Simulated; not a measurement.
```
CELL_PARAMETERS angstrom
      2.56522     0.00000     0.00000
     -1.28261     2.22155     0.00000
      0.00000     0.00000    37.77650
ATOMIC_POSITIONS crystal
  Cu 0.00000 0.00000 0.00003
  Cu 0.66667 0.33333 0.05565
  Cu 0.33333 0.66667 0.11111
  Cu 0.00000 0.00000 0.16657
  Cu 0.66667 0.33333 0.22219
  Cu 0.00000 0.00000 0.27778
  Cu 0.33333 0.66667 0.33337
  Cu 0.00000 0.00000 0.38898
  Cu 0.66667 0.33333 0.44444
  Cu 0.33333 0.66667 0.49990
  Cu 0.00000 0.00000 0.55552
  Cu 0.33333 0.66667 0.61111
  Cu 0.66667 0.33333 0.66670
  Cu 0.33333 0.66667 0.72232
  Cu 0.00000 0.00000 0.77778
  Cu 0.66667 0.33333 0.83324
  Cu 0.33333 0.66667 0.88885
  Cu 0.66667 0.33333 0.94444
```

Method: PBE (plane waves to 420 eV, PAW). Scalar-relativistic, without spin–orbit coupling. Its k-point mesh 27×27×3, Fermi–Dirac width 0.1 eV.

Question: Which polytype is this, and how does it compare with the cubic form?

Answer: Cu 18R (hccchc), stacking ACBACABACBABCBACBC, hexagonality 33 %, space group R-3m (a stacking that need not occur in nature); +3 meV/atom against 3C, layer spacing over a = 0.8181 (ideal 0.8165).
